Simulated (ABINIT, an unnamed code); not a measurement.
An ABINIT input for a self-consistent single point of SiOs (P2_13, 8 atoms in the cell) (DFT, LDA (PW92), plane waves, PAW (JTH v2.0 LDA PAW)):

```
# SiOs, JTH v2.0 LDA PAW
pp_dirpath "./"
pseudos "Si.LDA_PW-JTH.xml, Os.LDA_PW-JTH.xml"
acell 9.0064158127 9.0064158127 9.0064158127
rprim
         1.0000000000    0.0000000000    0.0000000000
         0.0000000000    1.0000000000    0.0000000000
         0.0000000000    0.0000000000    1.0000000000
natom 8
ntypat 2
znucl 14 76
typat 1 1 1 1 2 2 2 2
xred
         0.1647600000    0.3352400000    0.6647600000
         0.3352400000    0.6647600000    0.1647600000
         0.6647600000    0.1647600000    0.3352400000
         0.8352400000    0.8352400000    0.8352400000
         0.8771700000    0.6228300000    0.3771700000
         0.6228300000    0.3771700000    0.8771700000
         0.3771700000    0.8771700000    0.6228300000
         0.1228300000    0.1228300000    0.1228300000
ecut 20
pawecutdg 40
pawxcdev 0
ixc 7
occopt 1
nband 26
kptopt 1
ngkpt 6 6 6
nshiftk 1
shiftk 0 0 0
nstep 60
tolvrs 1.0e-12
diemac 6
prtwf 0
prtden 0
prtvol 1
```

**Question.** Translate this input to the unnamed code.

**Answer.** One input that does it (others would too):

Unnamed-code input:
```yaml
crystal:
  lattice:
    - [4.765990, 0.000000, 0.000000]
    - [0.000000, 4.765990, 0.000000]
    - [0.000000, 0.000000, 4.765990]
  atoms:
    - { symbol: Si, position: [0.164760, 0.335240, 0.664760] }
    - { symbol: Si, position: [0.335240, 0.664760, 0.164760] }
    - { symbol: Si, position: [0.664760, 0.164760, 0.335240] }
    - { symbol: Si, position: [0.835240, 0.835240, 0.835240] }
    - { symbol: Os, position: [0.877170, 0.622830, 0.377170] }
    - { symbol: Os, position: [0.622830, 0.377170, 0.877170] }
    - { symbol: Os, position: [0.377170, 0.877170, 0.622830] }
    - { symbol: Os, position: [0.122830, 0.122830, 0.122830] }
basis:
  ecutwfc: 420.0 eV
kpoints:
  mp_grid: { grid: [6, 6, 6] }
hamiltonian:
  xc: lda
  pseudopotentials: { paw: { folder: ./paw }, kind: paw }
scf:
  occupations: { method: fixed }
output:
  forces: true
  eigenvalues: true
  stress: true
```

Basis settings and potentials, where a program has them, do not carry over. This input uses DFT, LDA (PW92), plane waves, PAW files made with PBE. LDA parametrisations can differ slightly between programs.

The starting cell comes from a database of computed structures (which also holds hypothetical and non-ambient phases and stackings), without a prior relaxation at this level.
